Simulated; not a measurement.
**The (110) surface of diamond in its 1x1 cell, relaxed from an ideal cut (the real face may reconstruct), outermost plane spacing 1.26 Å in the ideal cut**

Calculation: PBE (plane waves to 420 eV, PAW).

Slab: 14 atoms, 7.6 Å thick at the start (thin: gaps and levels are the slab's own); k 10x7x1, smearing 0.025 eV, dipole-corrected; all atoms relaxed; symmetry of the start imposed; no spin (no spin-polarised run to compare, though such a face may carry moments), no spin-orbit, no U. The slab shows no gap on its mesh.

```yaml
surface energy (mean of both faces): 5.16 J/m²
surface_energy_before_relaxation: 6.76 J/m²
ionisation potential (bulk valence edge below the top vacuum level): 6.21 eV
energy_released_by_relaxation: 1.80 eV
cost: around 50 core-seconds (rough)
```
